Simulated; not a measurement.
Pair distribution function (Cd-Te) of CdTe (zinc blende), cell Cd32Te32, begun in the crystal structure [in the run: it stayed crystalline; mean temperature 1230 K (target 1260 K); density 5.12 g/cm³, volume +14 % from the start crystal's; Γ point only, which a denser mesh shifts by -0.2 GPa in pressure and 0.03 eV/Å in forces], from MD at 1230 K. Calculation: PBE, large-core Te (plane waves, PAW). Volume per atom 38.94 Å³, mean pressure -0.2 GPa.

```
r (Å) | g(r)
     1.86 |  0.00
     1.90 |  0.00
     1.94 |  0.00
     1.98 |  0.00
     2.02 |  0.00
     2.06 |  0.00
     2.10 |  0.00
     2.14 |  0.00
     2.18 |  0.00
     2.22 |  0.00
     2.26 |  0.00
     2.30 |  0.00
     2.34 |  0.00
     2.38 |  0.00
     2.42 |  0.04
     2.46 |  0.09
     2.50 | # 0.23
     2.54 | #### 0.65
     2.58 | ###### 1.15
     2.62 | ########### 1.88
     2.66 | ############## 2.56
     2.70 | ###################### 3.88
     2.74 | ######################## 4.31
     2.78 | ############################# 5.19
     2.82 | ############################# 5.17
     2.86 | ############################## 5.34
     2.90 | ############################# 5.12
     2.94 | ########################### 4.80
     2.98 | ######################### 4.37
     3.02 | #################### 3.63
     3.06 | ################# 2.97
     3.10 | ############## 2.51
     3.14 | ############## 2.45
     3.18 | ########### 1.89
     3.22 | ########## 1.75
     3.26 | ######### 1.54
     3.30 | ####### 1.22
     3.34 | ##### 0.96
     3.38 | #### 0.80
     3.42 | #### 0.70
     3.46 | #### 0.67
     3.50 | ### 0.54
     3.54 | ## 0.41
     3.58 | ## 0.36
     3.62 | ## 0.35
     3.66 | # 0.24
     3.70 | # 0.24
     3.74 | # 0.17
     3.78 | # 0.20
     3.82 | # 0.18
     3.86 | # 0.20
     3.90 | # 0.17
     3.94 | # 0.16
     3.98 | # 0.16
     4.02 | # 0.13
     4.06 | # 0.14
     4.10 | # 0.13
     4.14 | # 0.15
     4.18 | # 0.18
     4.22 | # 0.20
     4.26 | # 0.19
     4.30 | # 0.21
     4.34 | # 0.22
     4.38 | # 0.25
     4.42 | # 0.26
     4.46 | # 0.26
     4.50 | # 0.25
     4.54 | ## 0.28
     4.58 | ## 0.33
     4.62 | ## 0.39
     4.66 | ## 0.43
     4.70 | ### 0.48
     4.74 | ### 0.50
     4.78 | #### 0.63
     4.82 | ### 0.61
     4.86 | #### 0.68
     4.90 | #### 0.76
     4.94 | #### 0.79
     4.98 | ##### 0.91
     5.02 | ##### 0.95
     5.06 | ###### 1.11
     5.10 | ###### 1.07
     5.14 | ####### 1.23
     5.18 | ####### 1.25
     5.22 | ######## 1.35
     5.26 | ######## 1.43
     5.30 | ######## 1.50
     5.34 | ######### 1.55
     5.38 | ######### 1.65
     5.42 | ######### 1.66
```

Task: State where the first shell ends and the number of neighbours in it.

Result: first minimum near 4.0 Å (g down to about 0.13); 4.0 Te round each Cd and 4.0 Cd round each Te in the shell, from n = 4πρ∫r²g(r)dr, with ρ the number density of the neighbouring element alone (half that of all atoms).
